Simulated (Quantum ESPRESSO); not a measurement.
Short convergence ladders for a (110) slab of BP (cut from a parent of space group no. 216; 8 atoms in the cell)

```
CELL_PARAMETERS angstrom
      4.56270     0.00000     0.00000
      0.00000     3.22632     0.00000
      0.00000     0.00000    18.83939
ATOMIC_POSITIONS crystal
  B  0.00000 0.75000 0.45719
  B  0.50000 0.25000 0.37156
  B  0.00000 0.75000 0.62844
  B  0.50000 0.25000 0.54281
  P  0.25000 0.75000 0.37156
  P  0.75000 0.25000 0.45719
  P  0.25000 0.75000 0.54281
  P  0.75000 0.25000 0.62844
```

Base method: PBE, PseudoDojo standard norm-conserving (PBE) pseudopotentials (plane waves; Quantum ESPRESSO 7.5).

Base settings: ecutwfc = 80 Ry; occupations = smearing; smearing = fermi-dirac; degauss = 0.0036749 Ry; potentials = {B: B.upf, P: P.upf}; K_POINTS = automatic 3 3 1 0 0 0; conv_thr = 1e-09 Ry; mixing_beta = 0.4.

The count of work is k-points × plane waves × bands × iterations; it is no time. Core times come from one kind of shared machine, to one figure; runs under 30 s give none.

**The vacuum**

The mesh stays at the base's, so the ladder's end is converged at best in this setting alone.

Only quantities that move along the ladder and can be compared are tabulated.

| vacuum between outermost atoms (Å) | free energy less the last step's (meV/atom) | largest difference of a force vector from the last step's (eV/Å) | count of work / last |
|---|---|---|---|
| 3.0 | -25.76 | 1.496 | 0.24 |
| 5.0 | 1.39 | 0.087 | 0.28 |
| 14.0 | 0.00 | 0.000 | 0.59 |
| 30.0 | 0.00 | 0.000 | 1.0 |

Smallest vacuum between outermost atoms (Å) that holds the free energy within 0.5 meV/atom of the last step, with all finer ones: 14.0; the step before is off by 1.4 meV/atom.

Smallest vacuum between outermost atoms (Å) that holds the forces within 0.02 eV/Å of the last step, with all finer ones: 14.0; the step before is off by 0.087 eV/Å.

**The k-point mesh**

Only quantities that move along the ladder and can be compared are tabulated.

| K_POINTS | free energy less the last step's (meV/atom) | largest difference of a force vector from the last step's (eV/Å) | count of work / last | core time / last (rough) |
|---|---|---|---|---|
| automatic 2 2 1 0 0 0 | 231.27 | 0.335 | 0.037 | 0.04 |
| automatic 3 3 1 0 0 0 | 51.97 | 0.262 | 0.037 | 0.04 |
| automatic 3 4 1 0 0 0 | 15.98 | 0.058 | 0.051 | 0.06 |
| automatic 16 22 1 0 0 0 | 0.00 | 0.000 | 1.0 | 1 |

Coarsest K_POINTS that holds the forces within 0.02 eV/Å: not settled: the last two steps still differ by 0.058 eV/Å, over half the tolerance, so the ladder does not show it.

Coarsest K_POINTS that holds the free energy within 5 meV/atom: not settled: the last two steps still differ by 16 meV/atom, over half the tolerance, so the ladder does not show it.

**The plane-wave cutoff**

The mesh stays at the base's, so the ladder's end is converged at best in this setting alone.

Only quantities that move along the ladder and can be compared are tabulated.

| ecutwfc | free energy less the last step's (meV/atom) | largest difference of a force vector from the last step's (eV/Å) | count of work / last |
|---|---|---|---|
| 40 Ry | 57.23 | 0.038 | 0.15 |
| 56 Ry | 7.72 | 0.005 | 0.21 |
| 80 Ry | 0.45 | 0.000 | 0.38 |
| 160 Ry | 0.00 | 0.000 | 1.0 |

Coarsest ecutwfc that holds the forces within 0.01 eV/Å of the last step, with all finer ones: 56 Ry, at 0.21 of the last step's count of work; the step before is off by 0.038 eV/Å.

Coarsest ecutwfc that holds the free energy within 5 meV/atom of the last step, with all finer ones: 80 Ry, at 0.38 of the last step's count of work; the step before is off by 7.7 meV/atom.

On the base run: the starting cell has typed, rounded lattice constants, without a prior relaxation at this level. The slab is cut from that crystal, and its faces are unrelaxed. Its lattice was rescaled by up to half a per cent. Spin polarisation is off, though cut faces can carry moments; the slab shows no gap. In the base run, forces exceed 1 eV/Å. Without a gap this mesh is coarse (it stands for a supercell whose shortest in-plane vector is 10 Å).
